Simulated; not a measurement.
Take P (space group Cmce, No. 64; a = 3.3229 Å, b = 10.1860 Å, c = 4.1579 Å; layered, stacked along the Cartesian y axis; relaxed with 0.1 eV smearing) as the base. Axes: x, y, z lie along a, b, c of the conventional cell.

Method: PBE-D3(BJ), no spin-orbit coupling, earlier PAW set.

For the base:

The shortest interatomic distance is 2.228 Å.

Modification: uniaxial strain ε_zz = −5.47 %, all other strain components held at zero; the atoms relax in the strained cell.

Q: How does this affect the stress?

A: The stress (xx, yy, zz, yz, xz, xy; compression positive) comes out as (2.7, 0.0, 2.2, 0.0, 0.0, 0.0) GPa.

Q: What does the calculation give for the energy relative to the base after the change?

A: The energy goes up by 6.6 meV/atom.

Q: What does the calculation give for the largest internal atomic displacement after the change?

A: The largest internal atomic displacement is 0.042 Å.

Q: What happens to the shortest interatomic distance?

A: The shortest interatomic distance drops by 0.003 Å (2.228 Å → 2.225 Å).

No phonon test of stability was made.
